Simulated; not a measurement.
Start of a relaxation of rock-salt MgO (0 0 1) on beta Ga2O3 (1 0 0) (film strained to the substrate, started from cuts of the bulks and a machine-learned relaxation), prepared with a machine-learned potential:

```xyz
64
Lattice="5.8773 0.0000 -0.0009 0.0000 3.0834 -0.0271 -0.0057 -1.1050 37.8919" Properties=species:S:1:pos:R:3 pbc="T T T"
Ga     5.1031    -0.0680    10.6090
Ga     3.5969     1.4420     2.2712
Ga     2.0791     1.4779    11.3925
Ga     0.6541    -0.1180     1.6840
O      0.8643    -0.0626    11.4777
O      1.9403     1.4231     1.3730
O      3.4956    -0.0629    11.6007
O      5.2514     1.4226     1.3677
O      3.6200    -0.0909     3.3430
O      5.0608     1.4656     9.5514
Ga     0.6991     1.4606     4.6160
Ga     2.1473    -0.0820     8.3972
Ga     3.5547    -0.0760     5.3388
Ga     5.1597     1.4560     7.5993
O      2.3505     1.4677     5.4287
O      0.5150    -0.0884     7.5097
O      4.9465     1.4565     5.5301
O      3.7611    -0.0751     7.4087
O      2.1993     1.4680     9.4276
O      0.6614    -0.0913     3.5849
Ga     2.0602     0.1385    22.6860
Ga     0.6857     1.5073    14.4515
Ga     5.0024     1.7236    23.5587
Ga     3.7073    -0.0485    13.6507
O      3.6621     0.1788    23.6757
O      4.9243     1.4939    13.5782
O      0.4621     0.1807    23.6858
O      2.2891     1.4964    13.4519
O      0.7120    -0.0235    15.5170
O      2.0569     1.6691    21.6486
Ga     3.5872     1.5339    16.6428
Ga     5.0464     0.1224    20.5435
Ga     0.5514     0.0041    17.4710
Ga     2.2011     1.6193    19.6755
O      5.2195     1.5443    17.5319
O      3.4115     0.0839    19.6688
O      1.9854     1.5738    17.6618
O      0.7681     0.0676    19.5441
O      5.0381     1.6758    21.5916
O      3.5564    -0.0176    15.6193
Mg     4.9804     1.8188    27.8775
Mg     2.0438     1.8221    27.9047
Mg     0.6530     0.2359    25.7661
Mg     3.4468     0.2335    25.7592
Mg     4.9758     1.9001    32.1433
Mg     2.0363     1.9001    32.1414
Mg     0.5613     0.3225    30.0318
Mg     3.5137     0.3223    30.0324
Mg     4.9721     1.9761    36.3935
Mg     2.0528     1.9773    36.3891
Mg     0.5683     0.3973    34.2857
Mg     3.5076     0.3966    34.2805
O      0.5468     0.2767    27.9029
O      3.5384     0.2783    27.9030
O      4.9887     1.7623    25.6440
O      2.0504     1.7830    25.8710
O      0.5688     0.3576    32.1360
O      3.5055     0.3575    32.1354
O      4.9764     1.8632    30.0110
O      2.0379     1.8625    30.0013
O      0.5737     0.4350    36.3717
O      3.5129     0.4276    36.3741
O      4.9756     1.9380    34.2343
O      2.0395     1.9376    34.2349
```

All values below come from PBE (plane waves to 420 eV, PAW). Scalar-relativistic, without spin–orbit coupling; the runs are not spin-polarised. Its k-point mesh 4×7×1, Fermi–Dirac width 0.05 eV.

Held fixed: cell quantities a, b, gamma; free forces relaxed under 0.04 eV/Å.

Task: What does it relax into, and how much energy is released?

Result: The energy falls by 1.692 eV, and the end has space group P1.

```xyz
64
Lattice="5.8773 0.0000 -0.0006 0.0000 3.0821 -0.0928 -0.0038 -1.9174 37.1761" Properties=species:S:1:pos:R:3 pbc="T T T"
Ga     5.0373    -0.5776    10.2177
Ga     3.5730     0.7031     1.9669
Ga     2.0111     0.9901    11.0058
Ga     0.6274    -0.8684     1.1210
O      0.7918    -0.5496    11.1084
O      1.9625     0.6708     0.9960
O      3.4378    -0.5445    11.2350
O      5.1761     0.6704     0.9825
O      3.5967    -0.8066     3.0452
O      4.9885     0.9318     9.1311
Ga     0.6317     0.7690     4.1065
Ga     2.1037    -0.6446     8.0468
Ga     3.4745    -0.7438     5.0097
Ga     5.1338     0.8697     7.1639
O      2.2550     0.7983     5.0198
O      0.4726    -0.6726     7.1557
O      4.9099     0.8041     5.1299
O      3.7046    -0.6791     7.0297
O      2.1536     0.9280     9.0386
O      0.6068    -0.8039     3.1084
Ga     2.0928    -0.2016    22.3030
Ga     0.6301     1.0866    14.0536
Ga     5.0383     1.3676    23.1489
Ga     3.6568    -0.4805    13.2657
O      3.7032    -0.1711    23.2740
O      4.8762     1.0590    13.1611
O      0.4897    -0.1707    23.2873
O      2.2298     1.0536    13.0355
O      0.6789    -0.4229    15.1394
O      2.0691     1.3082    21.2247
Ga     3.5633     1.1529    16.2245
Ga     5.0349    -0.2668    20.1640
Ga     0.5332    -0.3621    17.1074
Ga     2.1927     1.2476    19.2610
O      5.1947     1.1804    17.1142
O      3.4120    -0.2951    19.2498
O      1.9623     1.1852    17.2404
O      0.7569    -0.2992    19.1404
O      5.0592     1.3060    21.1618
O      3.5139    -0.4197    15.2318
Mg     5.0332     1.5018    27.4680
Mg     2.0965     1.5018    27.4697
Mg     0.6951    -0.1055    25.3730
Mg     3.4954    -0.1056    25.3688
Mg     5.0392     1.6339    31.7157
Mg     2.0920     1.6338    31.7143
Mg     0.6224     0.0265    29.6354
Mg     3.5692     0.0265    29.6369
Mg     4.9666     1.7670    35.9796
Mg     2.1660     1.7671    35.9839
Mg     0.6283     0.1592    33.8842
Mg     3.5650     0.1588    33.8814
O      0.6006    -0.0394    27.5107
O      3.5902    -0.0394    27.5101
O      5.0322     1.4311    25.2079
O      2.0955     1.4389    25.4280
O      0.6282     0.0927    31.7553
O      3.5644     0.0929    31.7678
O      5.0332     1.5679    29.5980
O      2.0971     1.5675    29.5855
O      0.6294     0.2318    36.1454
O      3.5661     0.2225    35.9259
O      5.0608     1.7005    33.8427
O      2.0714     1.7005    33.8434
```
